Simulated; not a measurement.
Starting structure for Ag on the 1x1 (111) surface of fcc Pd, one in a 2x2 cell, started at the site 'hollow Pd-Pd-Pd over Pd at depth 4.5 Å'.

```xyz
17
Lattice="5.5772 0.0000 0.0000 -2.7886 4.8300 0.0000 0.0000 0.0000 26.0000" Properties=species:S:1:pos:R:3 pbc="T T T"
Pd     0.0000     1.6100     9.5922
Pd    -1.3943     4.0250     9.5922
Pd     2.7886     1.6100     9.5922
Pd     1.3943     4.0250     9.5922
Pd     1.3943     0.8050    11.8697
Pd     0.0000     3.2200    11.8697
Pd     4.1829     0.8050    11.8697
Pd     2.7886     3.2200    11.8697
Pd     0.0000     0.0000    14.1303
Pd    -1.3943     2.4150    14.1303
Pd     2.7886     0.0000    14.1303
Pd     1.3943     2.4150    14.1303
Pd     0.0000     1.6100    16.4078
Pd    -1.3943     4.0250    16.4078
Pd     2.7886     1.6100    16.4078
Pd     1.3943     4.0250    16.4078
Ag     1.3943     0.8050    18.8478
```

Computed with PBE (plane waves to 420 eV, PAW).

Slab: 17 atoms, 6.8 Å thick at the start under the adsorbate (thin: gaps and levels are the slab's own); k 6x6x1, smearing 0.1 eV, dipole-corrected; 8 atoms held, the rest relaxed; symmetry of the start imposed; no spin, no spin-orbit, no U, no dispersion correction. Held atoms (counted from 1): 1, 2, 3, 4, 5, 6, 7, 8.

Question: Which atoms move most when this structure relaxes, how far, and what energy is gained?

Answer: the energy falls by 0.19 eV. At the end it is bonded to 3 Pd. In PBE it is, or lies within 0.03 eV of, the lowest of the starts that converged. Moves over a fifth of the largest (Å, atoms counted from 1):

```tsv
atom	Δx	Δy	Δz
Ag17	0.00	0.00	-0.28
```

Path of the relaxation:

```json
[
 {"step": "1", "E − E_final (eV)": "0.187", "largest force component (eV/Å)": "1.122"},
 {"step": "2", "E − E_final (eV)": "0.017", "largest force component (eV/Å)": "0.425"},
 {"step": "3", "E − E_final (eV)": "0.002", "largest force component (eV/Å)": "0.140"},
 {"step": "4", "E − E_final (eV)": "0.000", "largest force component (eV/Å)": "0.025"},
 {"step": "5", "E − E_final (eV)": "0.000", "largest force component (eV/Å)": "0.025"}
]
```
